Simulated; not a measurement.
Response to strain in CsPbF3

Take CsPbF$_{3}$ in the cubic perovskite structure (space group Pm-3m, No. 221; a = 4.814 Å) as the base. Axes: x, y, z lie along the cube axes.

Strains are applied to the cell and any free atomic positions relax; under biaxial strain the out-of-plane vector relaxes too.

Method: plane-wave PAW DFT at the PBEsol level (unnamed code 420 eV), no SOC.

Notes on the quantities. energy relative to the base: free energy F.

```json
[
 {"variant": "base", "gap character": "–", "volume per atom": "22.32 Å³", "energy relative to the base": "0 meV/atom"},
 {"variant": "biaxial strain +0.20 %, plane normal [001], relaxed out of plane", "gap character": "direct at A", "volume per atom": "22.39 Å³", "energy relative to the base": "+0.1 meV/atom"},
 {"variant": "biaxial strain +0.86 %, plane normal [001], relaxed out of plane", "gap character": "direct at A", "volume per atom": "22.62 Å³", "energy relative to the base": "+1.1 meV/atom"},
 {"variant": "uniaxial strain ε_xx = +2.18 %", "gap character": "direct at A", "volume per atom": "22.80 Å³", "energy relative to the base": "+2.8 meV/atom"},
 {"variant": "tensor shear ε_yz = +1.91 %", "gap character": "direct at T", "volume per atom": "22.31 Å³", "energy relative to the base": "?"}
]
```

**Question.** Some entries are withheld; estimate them.

**Answer.** 
- tensor shear ε_yz = +1.91 %, energy relative to the base: +1.0 meV/atom

Spin-orbit coupling, missing from the scalar runs, can matter with Pb. Stability against distortions was not tested. Many cubic perovskites are stable only at high temperature; tilts and polar distortions were not tested. k-point labels follow each cell's own Brillouin zone.
